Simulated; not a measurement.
## TaC: point defects

Start from a 16-atom supercell of TaC in the rock salt structure (space group Fm-3m, No. 225; a = 4.476 Å) at its relaxed geometry.

One neutral defect a cell, atoms relaxed at fixed cell.

Level of theory: Kohn–Sham DFT with the PBE functional, run with PAW and 420 eV plane waves, without spin-orbit coupling.

```csv
case,pressure,largest displacement of a host atom from its site in the perfect cell
perfect supercell,0.0 GPa,–
Ta on a C site (antisite),33.9 GPa,0.43 Å
Li interstitial (started 1.58 Å from the nearest host atom),15.0 GPa,0.21 Å
"Be on a C site, symmetric start",6.3 GPa,0.04 Å
C vacancy,-3.9 GPa,0.03 Å
Ta interstitial (started 1.58 Å from the nearest host atom),54.6 GPa,0.46 Å
```

In so small a cell the defect repeats every few ångströms: this is an ordered compound, not a dilute defect. Defects with a symmetric start kept the site's symmetry and may sit on a saddle; the others started slightly shaken. The final runs are not spin-polarised. An odd electron count without spin: Ta9C7, LiTa8C8 and Ta9C8.
